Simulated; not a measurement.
Data:

```
Al2MgO4
1.0
    5.71370     0.00000     0.00000
    0.00000     5.71370     0.00000
    2.85685    -2.85685     4.04019
Mg Al O
2 4 8
Direct
  0.75000   0.75000   0.50000
  0.00000   0.00000   0.00000
  0.87500   0.37500   0.75000
  0.37500   0.37500   0.25000
  0.37500   0.37500   0.75000
  0.37500   0.87500   0.25000
  0.13872   0.58384   0.72256
  0.16616   0.61128   0.22256
  0.13872   0.13872   0.72256
  0.61128   0.61128   0.22256
  0.58384   0.13872   0.27744
  0.61128   0.16616   0.77744
  0.13872   0.13872   0.27744
  0.61128   0.61128   0.77744
```

Space group of this cell: Fd-3m, spinel. The cell is taken as given.

Computed with r2SCAN (plane waves, PAW).

The current runs along the normal of the first two printed vectors; no spin-orbit coupling. Scaled by the factor s: all lengths (ions clamped). Meshes 8×8×8 and 6×6 across the current in all rows.

```tsv
s	mean pressure (GPa)	slowest mid-gap decay constant κ (1/Å)
0.98	14.8	0.435
1.00	0.4	0.407
1.02	-10.7	?
```

Take the slope of the slowest mid-gap decay constant κ against ln s from the two given rows, extrapolate to s = 1.02, and say what the run there gives.

Slope = (0.435 − 0.407) / ln 0.98 = -1.39 1/Å. The line gives 0.407 + (-1.39) × ln 1.02 = 0.380 1/Å. The run gives 0.381 1/Å, 0.001 1/Å over the line, 5 % of the predicted step.
